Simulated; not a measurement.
How the equilibrium lattice constant a of rock-salt ZnSe (model structure) moves with the method

No measured value is used here.

| level (code) | value (Å) |
|---|---|
| LDA | 5.213 |
| PBE | 5.368 |
| PBEsol | 5.270 |
| r²SCAN | 5.316 |
| HSE06 | 5.332 |

HSE06: exact exchange on metals is sensitive to the k mesh and can open a false gap. K meshes differ between the levels. The program's density-functional and Hartree–Fock values are scalar-relativistic unless marked +SOC, with PAW data made under PBE.

A model structure was made by putting elements into a prototype or built by hand; it is no filed structure, need not be a known phase, and can be a saddle point held by its symmetry.

The program is a first-principles code.
